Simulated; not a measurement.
**Step by step: formation energy of GaAs (NiAs type, P6₃/mmc) from the elements**

We look at the formation energy of GaAs (NiAs type, P6₃/mmc) from the elements. Reaction: Ga (Cmce) + As (R-3m) → GaAs (NiAs type). A negative value means that the right-hand side lies lower. The value is per atom of the solid.

GaAs (NiAs type, P6₃/mmc), 4 atoms in the cell; this is a structure built by hand that this text hasn't matched to a measured one. Conventional cell: a = 3.715 Å, b = 3.715 Å, c = 6.348 Å, α = 90.00°, β = 90.00°, γ = 120.00°.

The program with PAW potentials; structures come from PBE+D3(BJ) relaxations, nuclei static, no net charge. The program runs with its default PAW set. Other levels take these structures. The lattices are those relaxed with PBE+D3(BJ), so at other levels the solids can be strained, which adds to the spread.

Total energies of the cells in eV, at zero smearing width. They compare only within one column; the weights balance every element.

```
cell              atoms  weight    PBE+D3(BJ)        PBEsol
----------------  -----  ------  ------------  ------------
GaAs (NiAs type)      4      +2  -17279.80587  -17112.51086
Ga (Cmce)             4      −1  -15133.25202  -14972.80522
As (R-3m)             2      −2   -9713.10870   -9626.04733
```

PBE+D3(BJ): 2 × (-17279.80587) − (-15133.25202) − 2 × (-9713.10870) = -0.142 eV; dividing by 8 atoms gives -0.02 eV/atom.

PBEsol: 2 × (-17112.51086) − (-14972.80522) − 2 × (-9626.04733) = -0.122 eV; dividing by 8 atoms gives -0.02 eV/atom.

What follows from the PBE+D3(BJ) value: A formula unit of GaAs has 2 atoms, so in the NiAs type it forms with -0.0178 × 2 = -0.036 eV. This isn't the formation energy of ordinary GaAs, which has the zinc blende structure and lies lower.
